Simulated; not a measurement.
Starting structure for NH2 on monolayer 1H MoS2, one in a 3x3 cell, started at the site 'top S'.

Host crystal: monolayer 1H MoS2, with a band gap (PBE, scalar-relativistic without spin-orbit coupling).

```xyz
30
Lattice="9.5540 0.0000 0.0000 -4.7770 8.2740 0.0000 0.0000 0.0000 22.5000" Properties=species:S:1:pos:R:3 pbc="T T T"
Mo     0.0000     1.8387    11.2500
Mo    -1.5923     4.5967    11.2500
Mo    -3.1847     7.3546    11.2500
Mo     3.1847     1.8387    11.2500
Mo     1.5923     4.5967    11.2500
Mo     0.0000     7.3546    11.2500
Mo     6.3693     1.8387    11.2500
Mo     4.7770     4.5967    11.2500
Mo     3.1847     7.3546    11.2500
S      1.5923     0.9193    12.8127
S      0.0000     3.6773    12.8127
S     -1.5923     6.4353    12.8127
S      4.7770     0.9193    12.8127
S      3.1847     3.6773    12.8127
S      1.5923     6.4353    12.8127
S      7.9616     0.9193    12.8127
S      6.3693     3.6773    12.8127
S      4.7770     6.4353    12.8127
S      1.5923     0.9193     9.6873
S      0.0000     3.6773     9.6873
S     -1.5923     6.4353     9.6873
S      4.7770     0.9193     9.6873
S      3.1847     3.6773     9.6873
S      1.5923     6.4353     9.6873
S      7.9616     0.9193     9.6873
S      6.3693     3.6773     9.6873
S      4.7770     6.4353     9.6873
N      1.5923     0.9193    14.5927
H      2.4123     0.9193    15.1727
H      0.7723     0.9193    15.1727
```

These are PBE (plane waves to 420 eV, PAW) values and carry that method's errors.

Model: 30-atom slab, 2x2x1 mesh, Fermi-Dirac 0.01 eV, dipole correction, 1 atoms held, the rest relaxed; start symmetry kept, larger cells not searched; spin-polarised, no spin-orbit, no U, no dispersion correction. Held atoms (counted from 1): 5.

Question: Which atoms move most when this structure relaxes, how far, and what energy is gained?

Answer: the energy falls by 0.30 eV. The run ends with a moment of 1.0 μB a cell. At the end it is bonded to S. In PBE it is, or lies within 0.03 eV of, the lowest of the starts that converged. Moves over a fifth of the largest (Å, atoms counted from 1):

```csv
atom,Δx,Δy,Δz
N28,0.00,0.39,0.01
H29,0.01,-0.09,-0.19
H30,-0.01,-0.09,-0.19
```

Path of the relaxation:

```csv
step,E − E_final (eV),largest force component (eV/Å)
1,0.304,0.918
2,0.206,0.719
3,0.116,1.168
4,0.046,1.324
5,0.009,0.522
6,0.001,0.095
7,0.000,0.042
8,0.000,0.009
```
